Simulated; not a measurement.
All values below come from PBE (plane waves to 420 eV, PAW).

Planar average of the electrostatic potential across the slab, in eV from the highest filled level, for the (111)B surface of zinc-blende GaAs, As-terminated, 2x2 with 3 F on 4 top atoms (bottom of the slab: 3 H on 4 bottom sites):

```json
[
 {"z (Å)": "3.67", "V (eV)": "5.15"},
 {"z (Å)": "3.95", "V (eV)": "5.15"},
 {"z (Å)": "4.24", "V (eV)": "5.15"},
 {"z (Å)": "4.52", "V (eV)": "5.15"},
 {"z (Å)": "4.80", "V (eV)": "5.15"},
 {"z (Å)": "5.08", "V (eV)": "5.14"},
 {"z (Å)": "5.37", "V (eV)": "5.14"},
 {"z (Å)": "5.65", "V (eV)": "5.14"},
 {"z (Å)": "5.93", "V (eV)": "5.14"},
 {"z (Å)": "6.21", "V (eV)": "5.14"},
 {"z (Å)": "6.50", "V (eV)": "5.13"},
 {"z (Å)": "6.78", "V (eV)": "5.10"},
 {"z (Å)": "7.06", "V (eV)": "5.05"},
 {"z (Å)": "7.34", "V (eV)": "4.93"},
 {"z (Å)": "7.62", "V (eV)": "4.65"},
 {"z (Å)": "7.91", "V (eV)": "3.83"},
 {"z (Å)": "8.19", "V (eV)": "3.24"},
 {"z (Å)": "8.47", "V (eV)": "3.47"},
 {"z (Å)": "8.75", "V (eV)": "2.65"},
 {"z (Å)": "9.04", "V (eV)": "0.67"},
 {"z (Å)": "9.32", "V (eV)": "-1.34"},
 {"z (Å)": "9.60", "V (eV)": "-3.34"},
 {"z (Å)": "9.88", "V (eV)": "-5.56"},
 {"z (Å)": "10.17", "V (eV)": "-5.77"},
 {"z (Å)": "10.45", "V (eV)": "-3.83"},
 {"z (Å)": "10.73", "V (eV)": "-2.34"},
 {"z (Å)": "11.01", "V (eV)": "-1.89"},
 {"z (Å)": "11.30", "V (eV)": "-0.44"},
 {"z (Å)": "11.58", "V (eV)": "1.82"},
 {"z (Å)": "11.86", "V (eV)": "2.54"},
 {"z (Å)": "12.14", "V (eV)": "1.77"},
 {"z (Å)": "12.43", "V (eV)": "-0.41"},
 {"z (Å)": "12.71", "V (eV)": "-2.57"},
 {"z (Å)": "12.99", "V (eV)": "-4.49"},
 {"z (Å)": "13.27", "V (eV)": "-6.22"},
 {"z (Å)": "13.56", "V (eV)": "-5.53"},
 {"z (Å)": "13.84", "V (eV)": "-3.15"},
 {"z (Å)": "14.12", "V (eV)": "-1.62"},
 {"z (Å)": "14.40", "V (eV)": "-1.22"},
 {"z (Å)": "14.69", "V (eV)": "0.36"},
 {"z (Å)": "14.97", "V (eV)": "2.30"},
 {"z (Å)": "15.25", "V (eV)": "2.55"},
 {"z (Å)": "15.53", "V (eV)": "1.35"},
 {"z (Å)": "15.81", "V (eV)": "-0.99"},
 {"z (Å)": "16.10", "V (eV)": "-3.01"},
 {"z (Å)": "16.38", "V (eV)": "-4.98"},
 {"z (Å)": "16.66", "V (eV)": "-6.26"},
 {"z (Å)": "16.94", "V (eV)": "-4.98"},
 {"z (Å)": "17.23", "V (eV)": "-2.56"},
 {"z (Å)": "17.51", "V (eV)": "-1.50"},
 {"z (Å)": "17.79", "V (eV)": "-0.99"},
 {"z (Å)": "18.07", "V (eV)": "0.88"},
 {"z (Å)": "18.36", "V (eV)": "2.42"},
 {"z (Å)": "18.64", "V (eV)": "2.30"},
 {"z (Å)": "18.92", "V (eV)": "0.69"},
 {"z (Å)": "19.20", "V (eV)": "-1.81"},
 {"z (Å)": "19.49", "V (eV)": "-4.19"},
 {"z (Å)": "19.77", "V (eV)": "-5.80"},
 {"z (Å)": "20.05", "V (eV)": "-5.43"},
 {"z (Å)": "20.33", "V (eV)": "-4.21"},
 {"z (Å)": "20.62", "V (eV)": "-2.77"},
 {"z (Å)": "20.90", "V (eV)": "-1.53"},
 {"z (Å)": "21.18", "V (eV)": "0.40"},
 {"z (Å)": "21.46", "V (eV)": "1.99"},
 {"z (Å)": "21.75", "V (eV)": "1.77"},
 {"z (Å)": "22.03", "V (eV)": "1.93"},
 {"z (Å)": "22.31", "V (eV)": "2.83"},
 {"z (Å)": "22.59", "V (eV)": "4.55"},
 {"z (Å)": "22.87", "V (eV)": "6.11"},
 {"z (Å)": "23.16", "V (eV)": "6.38"},
 {"z (Å)": "23.44", "V (eV)": "6.47"},
 {"z (Å)": "23.72", "V (eV)": "6.51"},
 {"z (Å)": "24.00", "V (eV)": "6.52"},
 {"z (Å)": "24.29", "V (eV)": "6.52"},
 {"z (Å)": "24.57", "V (eV)": "6.52"},
 {"z (Å)": "24.85", "V (eV)": "6.52"},
 {"z (Å)": "25.13", "V (eV)": "6.52"},
 {"z (Å)": "25.42", "V (eV)": "6.52"},
 {"z (Å)": "25.70", "V (eV)": "6.52"},
 {"z (Å)": "25.98", "V (eV)": "6.52"},
 {"z (Å)": "26.26", "V (eV)": "6.52"},
 {"z (Å)": "26.55", "V (eV)": "6.52"}
]
```

Slab: 38 atoms, 14.1 Å thick at the start with caps and adatoms; k 3x3x1, smearing 0.025 eV, dipole-corrected; 8 atoms held, the rest relaxed; held to the start's symmetry, so lower structures may exist; no spin, no spin-orbit, no U. It is one candidate, not shown to be the stable structure of the face.

### Question
The surface cell has an area of 57.18 Å². What dipole along the normal does the step between the two vacuum levels imply?

### Answer
the top vacuum level lies 1.38 eV above the bottom one; p = −ε₀ A ΔV (ε₀ = 0.005526 e/(V·Å)) gives -0.43 e·Å a cell.
